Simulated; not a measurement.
This concerns the surface energy of the Sb(0001) slab, the mean of its two faces. Reaction: 16 Sb (R-3m) → cell A.

Cell A: a slab of Sb (R-3m) cut along (0001), 16 atoms, hexagonal cell of 4.32 Å (16.2 Å²), symmetry P-3m1 within 0.02 Å, 27.5 Å thick under 16 Å of vacuum, in-plane vectors held at the crystal's; planes from bottom to top: Sb × 16, in eight puckered bilayers, with longer and weaker bonds between them than within; all atoms within 0.5 Å of the crystal's sites, in a cell too small to show a reconstruction; spin state with PBE: run without spin, k-point mesh 8×8×1.
```
Sb
1.0
    4.32384     0.00000     0.00000
   -2.16192     3.74456     0.00000
    0.00000     0.00000    43.21266
Sb
16
Direct
  0.00000   0.00000   0.18223
  0.66667   0.33333   0.38959
  0.66667   0.33333   0.26895
  0.33333   0.66667   0.21764
  0.33333   0.66667   0.35431
  0.00000   0.00000   0.30410
  0.00000   0.00000   0.43960
  0.66667   0.33333   0.64569
  0.66667   0.33333   0.52505
  0.33333   0.66667   0.47495
  0.33333   0.66667   0.61041
  0.00000   0.00000   0.56040
  0.00000   0.00000   0.69590
  0.66667   0.33333   0.78236
  0.33333   0.66667   0.73105
  0.00000   0.00000   0.81777
```

Reference: Sb (R-3m), 2 atoms in the cell, the relaxed perfect crystal repeated, atoms not moved again, k-point mesh 8×8×8 on the run's own vectors.

Plane-wave PAW calculations with the program, its PAW set soft_1, cutoff 420 eV, 500 eV for r2SCAN. The structures are at rest with PBE+D3(BJ), within the held lattices; other levels are single points on them. Neutral cells; Fermi-Dirac smearing of at most 0.05 eV in the solids, energies taken to zero width. The lattices are those relaxed with PBE+D3(BJ), so at other levels the solids can be strained, which adds to the spread. A dispersion term (D3(BJ), or D4 for r2SCAN) was computed beside these levels and is taken off wherever the name lacks it. Space groups of crystals are read within 0.01 Å. No zero-point or thermal terms. The structures are the rest points that the relaxations reached, not proven lowest. Spin-orbit coupling is left out. Values are for these cell sizes.

**Question.** Give the value at the level r2SCAN.

**Answer.** 0.11 J/m², for 16 Sb (R-3m) → cell A.

**Question.** How does the value move with the functional and its dispersion term?

**Answer.** 
```csv
Functional,value (J/m²),less r2SCAN
PBE+D3(BJ),0.43,0.32
r2SCAN+D4,0.24,0.13
```

The levels shown span 0.32 J/m², from r2SCAN (0.11) to PBE+D3(BJ) (0.43).
